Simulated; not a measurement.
Mg on a cation site across 4 hosts. All values below come from PBE, PAW (plane waves to 420 eV). Charged cells are image-corrected; levels hold to tenths of an eV, spin–orbit coupling is left out, only levels at least 0.1 eV inside the gap count, hosts with a level within 0.25 eV of an edge are left out, and each defect is the lowest state found from one start.

```
host                    site at the start       sites, k-points  gap (eV)  localised charge states  levels above the VBM (eV)
----------------------  -----------------  --------------------  --------  -----------------------  -------------------------
zinc-blende InP               the In site     64, 2×2×2 shifted      0.44                       −1        none; −1 throughout
metastable alpha Ga2O3        the Ga site  120, 2×2×2 Γ-centred      2.40                       −1        none; −1 throughout
4H silicon carbide         the Si(h) site     96, 2×2×2 shifted      2.23                0, −1, −2  (0/−1) 0.32; (−1/−2) 0.91
ferroelectric LiNbO3          the Li site  120, 2×2×2 Γ-centred      3.53                       +1        none; +1 throughout
```

The lowest level as a share of the gap: 4H silicon carbide: 0.32 / 2.23 = 0.14. No level in zinc-blende InP, metastable alpha Ga2O3, ferroelectric LiNbO3. In the two oxides this doesn't show that Mg is shallow: PBE tends to spread out carriers that would trap themselves as small polarons, and so misses deep levels such as that of the Mg acceptor in Ga2O3.
